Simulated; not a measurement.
Surface energy of the (31-42) surface of hcp Sc in its 1x1 cell, outermost plane spacing 0.25 Å in the ideal cut (one of several cuts of this face), worked from total energies, which count from the potentials' own zero.

Calculation: PBE (plane waves to 420 eV, PAW).

Model: 28-atom slab, 10.2 Å thick at the start (thin: gaps and levels are the slab's own), 5x5x1 mesh, Fermi-Dirac 0.1 eV, dipole correction, all atoms relaxed; symmetry of the start imposed; no spin, no spin-orbit, no U.

```json
[
 {"quantity": "slab, Sc28", "value": "-59792.1723 eV"},
 {"quantity": "bulk cell, Sc2, on the slab's in-plane mesh", "value": "-4271.6209 eV"},
 {"quantity": "area of one face", "value": "64.708 Å²"}
]
```

Q: What surface energy follows, as the mean over the slab's two faces?

A: the slab holds N = 14 bulk cells, so E(slab) − N·E(bulk) = 10.521 eV. Divided by 2A = 129.42 Å² this is 81.3 meV/Å², and with 1 eV/Å² = 16.02 J/m², γ = 1.30 J/m².
